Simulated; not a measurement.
Input:

Host crystal: epsilon TaN, a metal or without a clear band gap (PBE).

End structure of N on the 1x1 (0001) surface of epsilon TaN (cut with top plane 2 Ta), one in a 1x1 cell, started at the site 'hollow Ta':

```xyz
21
Lattice="5.2273 0.0000 0.0000 -2.6136 4.5270 0.0000 0.0000 0.0000 28.0000" Properties=species:S:1:pos:R:3 pbc="T T T"
Ta     0.0000     3.0180     9.6539
Ta     2.6136     1.5090     9.6539
N     -1.5889     2.7520    11.0874
N      1.0247     1.7749    11.0874
N      3.1778     0.0000    11.0874
Ta     0.0000     0.0000    11.0460
Ta     0.0000     3.0180    12.5263
Ta     2.6136     1.5090    12.5263
N     -1.5878     2.7543    13.9993
N      1.0256     1.7725    13.9993
N      3.1751     0.0001    14.0030
Ta    -0.0020    -0.0001    14.0032
Ta     0.0041     3.0111    15.4672
Ta     2.6176     1.5159    15.4673
N     -1.5823     2.7787    16.9060
N      1.0312     1.7481    16.9061
N      3.1611    -0.0001    16.9129
Ta    -0.0028    -0.0002    16.8957
Ta    -0.0017     3.0791    18.4124
Ta     2.6119     1.4475    18.4119
N     -0.0624     4.5270    19.6716
```

Set-up: 21 atoms, 8.7 Å thick at the start under the adsorbate (thin: gaps and levels are the slab's own); mesh 6x6x1; 0.1 eV smearing; dipole correction on; 8 atoms held, the rest relaxed; start symmetry kept, larger cells not searched; no spin, no spin-orbit, no U, no dispersion correction. At the end it is bonded to 2 Ta. In PBE it is, or lies within 0.03 eV of, the lowest of the starts that converged.

A negative adsorption energy means that the adsorbate is more stable on the surface than in its reference.

**Question.** Predict the adsorption energy against ½ N2(g) from PBE.

**Answer.** -2.38 eV

**Question.** Give the change of the work function of the top face against the clean slab at the level PBE.

**Answer.** 1.13 eV

**Question.** Estimate the work function of the top face that PBE returns for this input.

**Answer.** 5.63 eV
